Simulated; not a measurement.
## Alloy series in HfO2

Start from HfO₂ in the fluorite structure (space group Fm-3m, No. 225; a = 5.0438 Å).

The other end (x = 1) is ZrO2 in the fluorite structure (space group Fm-3m, No. 225): 10.82 Å³/atom, gap 3.33 eV; this end may not be an ambient phase.

Zr replaces a fraction x of Hf; each row is one arrangement (x, atoms in the cell, starting space group or random), fully relaxed.

The values are results of DFT with PBEsol, PAW potentials and a 420 eV plane-wave cutoff, no SOC, not measurements.

Notes on the quantities. bowing parameter b of this ordering: Eg = [1−x] Eg[0] + x Eg[1] − b x [1−x]; gap character: in this cell's own zone, which can be folded.

```tsv
change	bowing parameter b of this ordering	gap character	shortest interatomic distance
base	–	–	2.184 Å
x(Zr) = 0.25, 12 atoms, Pm-3m	1.2 eV	direct at Γ	2.185 Å
x(Zr) = 0.25, 12 atoms, I4/mmm	0.9 eV	direct at M	2.184 Å
x(Zr) = 0.25, 12 atoms, Cmmm	1.0 eV	indirect, T → Γ	2.182 Å
x(Zr) = 0.333, 9 atoms, I4/mmm	0.4 eV	indirect, X → Γ	2.184 Å
x(Zr) = 0.333, 9 atoms, P-3m1	0.3 eV	indirect, M → Γ	2.180 Å
x(Zr) = 0.5, 12 atoms, I4_1/amd	0.2 eV	direct at Γ	2.185 Å
x(Zr) = 0.5, 12 atoms, C2/m	0.2 eV	indirect, Y₂ → Γ	2.181 Å
x(Zr) = 0.667, 9 atoms, Immm	0.2 eV	indirect, R → Γ	2.183 Å
x(Zr) = 0.75, 12 atoms, P4/mmm	0.6 eV	indirect, M → Γ	2.186 Å
```

Each cell is one ordered arrangement of few atoms, which overstates ordering effects compared with a random alloy. With Hf present, leaving out spin-orbit coupling can change the band edges. Stability against distortions was not tested. This is not the structure that HfO2 has at room temperature and ambient pressure. This is not the structure that ZrO2 has at room temperature and ambient pressure. k-point labels follow each cell's own Brillouin zone.
